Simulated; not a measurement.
For Nb2O5 (C2/m, No. 12, 7 atoms in the cell; start mp-1595), LDA (plane waves, PAW) gives:

| Item | Value |
|---|---|
| volume per atom | 13.56 Å³/atom |
| enthalpy of formation | -2.955 eV/atom |

### Question
What does r²SCAN-D4 (plane waves, PAW) give for the same quantities?

### Answer

- equilibrium volume per atom: 13.95 Å³/atom (increases by 2.9 %)
- formation enthalpy: -2.916 eV/atom (moves by +0.039 eV/atom)

Changes are worked out from the printed values.

Unless a cell is named, each level is at its own relaxed cell (LDA 13.56, r²SCAN-D4 13.95 Å³/atom).

Caveats: the relaxation could not lower the start's symmetry, so the cell can be a saddle point above a distorted one (LDA, r²SCAN-D4). The program's density-functional and Hartree–Fock values are scalar-relativistic unless marked +SOC, with PAW data made under PBE.

A start named mp-… is a Materials Project structure, which need not be a measured phase.

The program is an electronic-structure code.
